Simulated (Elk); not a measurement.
```
CELL_PARAMETERS angstrom
      0.00000     2.68838     2.68838
      2.68838     0.00000     2.68838
      2.68838     2.68838     0.00000
ATOMIC_POSITIONS crystal
  K  0.00930 0.00930 0.99070
  F  0.50000 0.50000 0.50000
```

Computed with Elk 10.2.4 with PBE, all-electron FP-LAPW, Elk's shipped species files, default APW+lo basis.

The set-up and first iterations of an Elk log for KF (I4mm, 2 atoms in the cell):

```
│ Elk code version 10.2.4 │

All units are atomic (Hartree, Bohr, etc.)

│ Ground-state run starting from atomic densities │

Lattice vectors :
   0.000000000       5.080292470       5.080292470
   5.080292470       0.000000000       5.080292470
   5.080292470       5.080292470       0.000000000

Unit cell volume      :    262.2383122
Brillouin zone volume :   0.9458961634

Muffin-tin inner radius fraction :   0.1000000000E-01

Nuclei treated as point charges

Species :    1 (K)
 parameters loaded from : K.in
 name : potassium
 nuclear charge    :   -19.00000000
 electronic charge :    19.00000000
 atomic mass :    71271.84084
 muffin-tin radius :    2.400000000
 number of radial points in muffin-tin :    497
 atomic positions (lattice), magnetic fields (Cartesian) :
   1 :   0.00000000  0.00000000  0.00000000    0.00000000  0.00000000  0.00000000

Species :    2 (F)
 parameters loaded from : F.in
 name : fluorine
   [... lines left out ...]
 using average radius
Maximum |G+k| for APW functions       :    3.181818182
Maximum (1/2)|G+k|²                   :    5.061983471
Maximum |G| for potential and density :    12.00000000
 potential will be trimmed for |G| > 2 gkmax
Constant for pseudocharge density :    7
Radial integration step length :    4

G-vector grid sizes :     28    28    28
Number of G-vectors :     7727

Maximum angular momentum used for
 APW functions                      :    8
 outer part of muffin-tin           :    6
 inner part of muffin-tin           :    1

Total nuclear charge    :   -28.00000000
Total core charge       :    12.00000000
Total valence charge    :    16.00000000
Total excess charge     :    0.000000000
Total electronic charge :    28.00000000

Effective Wigner radius, rₛ :    1.307624855

Number of empty states         :    8
Total number of valence states :   16
Total number of core states    :   12

Total number of local-orbitals :   16

Exchange-correlation functional :     20     0     0
 Perdew-Burke-Ernzerhof, Phys. Rev. Lett. 77, 3865 (1996)
 gradient requirement :    1
 generalised gradient approximation (GGA)

Smearing type :    3
 Fermi-Dirac
Smearing width :   0.1837470000E-02
Effective electronic temperature (K) :    580.2271348

Mixing type :    3
 Broyden mixing, J. Phys. A: Math. Gen. 17, L317 (1984)

Kohn-Sham potential initialised from atomic data
│ Self-consistent loop started │
│ Loop number : 1 │
 total energy                :     -706.625159956
│ Loop number : 2 │
 total energy                :     -706.552235272
RMS change in Kohn-Sham potential (target) :    1.069693608     (  0.3700000000E-15)
Absolute change in total energy (target)   :   0.7292468368E-01 (  0.3700000000E-13)
│ Loop number : 3 │
 total energy                :     -706.419021478
RMS change in Kohn-Sham potential (target) :    1.029426685     (  0.3700000000E-15)
Absolute change in total energy (target)   :   0.1514449656     (  0.3700000000E-13)
│ Loop number : 4 │
 total energy                :     -704.007731054
RMS change in Kohn-Sham potential (target) :   0.4501895554     (  0.3700000000E-15)
Absolute change in total energy (target)   :    2.449151665     (  0.3700000000E-13)
│ Loop number : 5 │
 total energy                :     -702.864260456
RMS change in Kohn-Sham potential (target) :   0.1473340220     (  0.3700000000E-15)
Absolute change in total energy (target)   :    1.755758514     (  0.3700000000E-13)
│ Loop number : 6 │
 total energy                :     -702.156347622
RMS change in Kohn-Sham potential (target) :   0.3496513774E-01 (  0.3700000000E-15)
Absolute change in total energy (target)   :    1.146852463     (  0.3700000000E-13)
│ Loop number : 7 │
 total energy                :     -702.158386317
RMS change in Kohn-Sham potential (target) :   0.1343962346E-01 (  0.3700000000E-15)
   [... lines left out ...]
```

Problem. Will this run converge, and how will it end?

Solution. The run ended unconverged after 200 iterations. The cause is the targets: 3.7e-16 Ha for the potential and 3.7e-14 Ha for the energy lie far below the numerical noise of the iterations. The total energy itself has settled, at -702.208648212 Ha, and the late loops only fluctuate at the noise level until the loop limit is reached. The log goes on:

```
Absolute change in total energy (target)   :   0.1999751476E-09 (  0.3700000000E-13)
│ Loop number : 134 │
 total energy                :     -702.208648212
   [... lines left out ...]
RMS change in Kohn-Sham potential (target) :   0.1479226819E-08 (  0.3700000000E-15)
Absolute change in total energy (target)   :   0.1226794666E-08 (  0.3700000000E-13)
│ Loop number : 198 │
 total energy                :     -702.208648212
RMS change in Kohn-Sham potential (target) :   0.5916825690E-09 (  0.3700000000E-15)
Absolute change in total energy (target)   :   0.1650960257E-08 (  0.3700000000E-13)
│ Loop number : 199 │
 total energy                :     -702.208648212
RMS change in Kohn-Sham potential (target) :   0.1195209383E-08 (  0.3700000000E-15)
Absolute change in total energy (target)   :   0.5866240826E-10 (  0.3700000000E-13)
│ Loop number : 200 │
Reached self-consistent loops maximum

Energies :
 Fermi                       :    -0.175584752775E-01
 total energy                :     -702.208648212

Density of states at Fermi energy :   0.5442528429E-07
 (states/Hartree/unit cell)

Estimated indirect band gap :   0.2281570088
 from k-point      1 to k-point      1
Estimated direct band gap   :   0.2281570088
 at k-point      1

Charges :
 core                        :    12.00000000
 valence                     :    16.00000000
 interstitial                :    1.357638219
 muffin-tins (core leakage)
  species :    1 (K)
   atom    1                 :    17.62362308     (  0.1142739112E-06)
  species :    2 (F)
   atom    1                 :    9.018738706     (  0.1174615960E-11)
 total in muffin-tins        :    26.64236178
 total calculated charge     :    28.03354788
 total charge                :    28.00000000
 error                       :   0.3354788077E-01

│ Self-consistent loop stopped │
```

The starting cell has typed, rounded lattice constants, without a prior relaxation at this level. Its lattice was rescaled by up to half a per cent. One atom was moved a little off its site on purpose. Values depend on the basis (sphere radii, cutoffs, local orbitals), which need not be converged.

The run was DFT, PBE, all-electron FP-LAPW, Elk's shipped species files, default APW+lo basis. Main settings of its input:

```
setting          value
-------  -------------
xctype              20
rgkmax               7
stype                3
swidth   0.00183747 Ha
ngridk           4 4 4
epspot      3.7e-16 Ha
epsengy     3.7e-14 Ha
```
